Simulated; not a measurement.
**SrTe: stress against strain**

SrTe (rock salt, Fm-3m, 36.046 Å³/atom and stress up to 0.01 GPa in the relaxed cell) under an equal strain ε in the (111) plane with the normal axis free, as in a coherent film. PBEsol in a plane-wave DFT program (PAW, default set), 420 eV, 9×9×9 Γ-centred mesh, Fermi-Dirac smearing 0.05 eV; ions are relaxed, or left where forces stay under 0.02 eV/Å, within the symmetry of each cell. Stress is positive for a compressed cell.

Here s stands for strain and y for stress xx.

```csv
strain (%),stress xx (GPa)
-1.25,0.74
-0.83,0.49
-0.42,0.25
0.00,0.00
0.42,-0.24
0.83,-0.46
1.25,-0.69
2.50,?
```

### Question
Using a straight line, estimate the missing y at s = 2.50 from the other rows, showing the fit.

### Answer
Means: s 0, y 0.013. About the means, the sum of products is -2.7818 and the sum of squares of s is 4.8556; the slope is their ratio. Least squares gives y = 0.013 - 0.5729·s. Residuals (row less fit): 0.011, 0.001, -0.004, -0.013, -0.012, 0.003, 0.013; standard error 0.011 (degrees of freedom: 5). The slope gives the biaxial elastic modulus of this plane = 57.3 ± 0.5 GPa (± standard error of the fit, which holds the terms cut off). At the withheld row, y = 0.013 - 0.5729 × 2.50 = -1.419 GPa. The calculation gives -1.33 GPa, 0.089 GPa above the prediction (4.3 % of the range of y in the table). The row lies outside the fitted rows, so this is an extrapolation. From the scatter of the fitted rows alone, a prediction at this place has a standard error of 0.018 GPa, so the miss is 4.9 times that.

A polynomial of degree 2 through the 12 other runs of the series gives -1.33 there, so most of the miss is curvature that the fit leaves out. Spin-orbit coupling is left out, which can shift these values for the heavy elements here. Rows are the converged runs of the series near zero and its far end; series whose fitted rows scatter by over a few per cent of the range, as at a crossing or softening among them, aren't shown in this form, nor equations of state whose B0' disagrees with the runs' pressures. Most that stay on the fit to the last digits aren't either.
